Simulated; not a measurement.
**K2NaYF6: response to strain**

Start from K$_{2}$NaYF$_{6}$ (space group Fm-3m, No. 225; a = 8.729 Å; a cell from a computed database, its experimental status unchecked). Axes: x, y, z lie along the cube axes.

Strains are applied to the cell and any free atomic positions relax; under biaxial strain the out-of-plane vector relaxes too.

Calculations: DFT with r2SCAN, PAW potentials and a 500 eV plane-wave cutoff, without spin-orbit coupling, earlier PAW set.

Notes on the quantities. energy relative to the base: free energy F.

```csv
change,shortest interatomic distance,energy relative to the base,band gap,electron mass
base,2.150 Å,0 meV/atom,7.34 eV,0.56 mₑ (at Γ)
"biaxial strain +3.40 %, plane normal [001], relaxed out of plane",2.141 Å,+10 meV/atom,7.09 eV,0.57 mₑ (at Γ)
"biaxial strain −0.87 %, plane normal [110], relaxed out of plane",2.142 Å,+0.6 meV/atom,7.38 eV,0.56 mₑ (at Γ)
"biaxial strain −4.27 %, plane normal [111], relaxed out of plane",2.145 Å,+11 meV/atom,7.35 eV,"0.56 mₑ out of plane, 0.59 mₑ in plane (at Γ)"
isotropic strain −1.13 %,2.139 Å,+2.7 meV/atom,7.49 eV,0.55 mₑ (at Γ)
isotropic strain +1.46 %,2.163 Å,+3.9 meV/atom,7.15 eV,0.57 mₑ (at Γ)
uniaxial strain ε_xx = −2.89 %,2.118 Å,+4.5 meV/atom,7.46 eV,0.56 mₑ (at Γ)
uniaxial strain ε_zz = +1.11 %,2.150 Å,+0.5 meV/atom,7.28 eV,0.56 mₑ (at Γ)
```

Masses are band curvatures over ±0.01 Å⁻¹ around the edge. No phonon test of stability was made.
